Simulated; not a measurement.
The parent structure is Pd in the fcc (Cu type) structure (space group Fm-3m, No. 225).

```xyz
1
Lattice="0.0000 1.9714 1.9714 1.9714 0.0000 1.9714 1.9714 1.9714 0.0000" Properties=species:S:1:pos:R:3 pbc="T T T"
Pd     0.0000     0.0000     0.0000
```

Cartesian axes are those of the cell as printed.

Calculations: PBE/PAW, no spin-orbit coupling.

Base values:

- Shortest interatomic distance = 2.788 Å
- Pressure = 0.0 GPa

Modification: uniaxial strain ε_zz = +1.82 %, all other strain components held at zero; the atoms relax in the strained cell.

Q: What happens to the energy relative to the base, shortest interatomic distance and pressure?

A: The energy grows by 3.1 meV/atom; the shortest interatomic distance stays 2.788 Å; the pressure (mean of the normal stresses, compression positive) goes from zero to -2.9 GPa.

Without a gap, meshes like the base's 20×20×20 leave anisotropic stresses uncertain by several tenths of a GPa, and small strain energies with them. Stability against distortions was not tested. The final runs are not spin-polarised.
